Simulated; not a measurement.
Input and output of a zone-centre phonon calculation for YB₂ (P6/mmm, 3 atoms in the cell).

Method: LDA (PW92), default PAW files made with PBE (plane waves).

```xyz
3
Lattice="3.3173 0.0000 0.0000 -1.6587 2.8729 0.0000 0.0000 0.0000 3.8818" Properties=species:S:1:pos:R:3 pbc="T T T"
Y      0.0000     0.0000     0.0000
B      0.0000     1.9153     1.9409
B      1.6587     0.9576     1.9409
```

Reference input (self-consistent single point, DFT, LDA (PW92), plane waves, default PAW files made with PBE): basis.ecutwfc = 420 eV; kpoints.mp_grid.grid = 11 11 9; hamiltonian.xc = lda; hamiltonian.pseudopotentials = {kind: paw} (the program's default PAW files); scf.occupations.method = fermi_dirac; scf.occupations.width = 0.1 eV. This run's input differs from it in these lines:

```diff
@@ -19,6 +19,5 @@
   occupations: { method: fermi_dirac, width: 0.1 eV }
-output:
-  forces: true
-  eigenvalues: true
-  stress: true
+  convergence: { dr2_threshold: 1.0e-07 eV }
+phonons:
+  method: dfpt
```

Output (repeated stretches shortened):

```
SCF iter   1: F=—  HF=-4046.955610 eV  |F-HF|=—  |Δ(HF+E_count)|=         —  Δρ=5.03e-3  dr2=3.49e-3  ethr=1.77e-3  ⟨swp⟩=4.8  Hψ=11804  notcnv=0
all-band conjugate gradients solve this SCF's bands
preconditioner: auto → none
SCF iter   2: F=—  HF=-4046.955169 eV  |F-HF|=—  |Δ(HF+E_count)|=   4.41e-4  Δρ=2.76e-3  dr2=1.25e-3  ethr=2.05e-5  ⟨swp⟩=1.9  Hψ=4367  notcnv=0
   [... lines left out ...]
SCF iter   6: F=—  HF=-4046.954848 eV  |F-HF|=—  |Δ(HF+E_count)|=   1.10e-6  Δρ=2.60e-5  dr2=2.24e-7  ethr=2.01e-8  ⟨swp⟩=2.2  Hψ=3065  notcnv=0
SCF iter   7: F=-4046.954848 eV  HF=-4046.954848 eV  |F-HF|=3.19e-9  |Δ(HF+E_count)|=   1.04e-7  Δρ=3.52e-6  dr2=3.65e-9  ethr=5.88e-10  ⟨swp⟩=7.3  Hψ=12373  notcnv=0
the search or the solves at the SCF's close seem to have found levels that the self-consistency loop had missed (the run counts 4) …
SCF 1 converged in 7 iterations: F = -4046.954848 eV  dr2 = 3.65e-9
DFPT response loops at Γ: preconditioner auto → Kerker (q_TF=auto, 2.397 Å⁻¹) (partly filled bands, converged f_vac=0.000) …
Free energy (F): -4046.954848 eV
Internal energy: -4046.920825 eV  (E = F + TS)
E sigma→0 (E₀):  -4046.937837 eV
Entropy (-TS):   -0.034023 eV (-11.341 meV/atom)
Fermi energy:    11.483719 eV
--- Phonons (Γ-DFPT): 4 representative perturbations + reference, on 180 of 1089 k-points (Σ response iterations 14) ---
  k mesh reduced under 4 symmetry operations, with k and −k counted as one. Each operation leaves every solved displacement unchanged or reverses it
  ASR residual: 4.569e-3 → 0.000e0 eV/Å²; symmetrization residual: 6.783e-8 eV/Å²
  ASR residual per site (eV/Å²): 4.57e-3 6.69e-4 6.69e-4
  Γ frequencies (cm⁻¹): 0.00 0.00 0.00 329.57 330.88 330.88 571.13 587.54 587.54
  non-analytic LO–TO correction: not included (Born effective charges unavailable; polar crystals: no LO–TO splitting at Γ)
```

The run converged in 7 iterations. 

Summary of the result:
| Quantity | Value |
|---|---|
| Free energy E − TS (on the zero of these files) | -4046.9548 eV |
| Fermi level (on the code's own zero) | 11.48 eV |
| Zone-centre frequencies (cm⁻¹; negative means imaginary) | 0, 0, 0, 330, 331, 331, 571, 588, 588 |

The starting cell comes from a database of computed structures (which also holds hypothetical and non-ambient phases and stackings), without a prior relaxation at this level. Its lattice was rescaled by up to half a per cent.

Keys are those of the program.
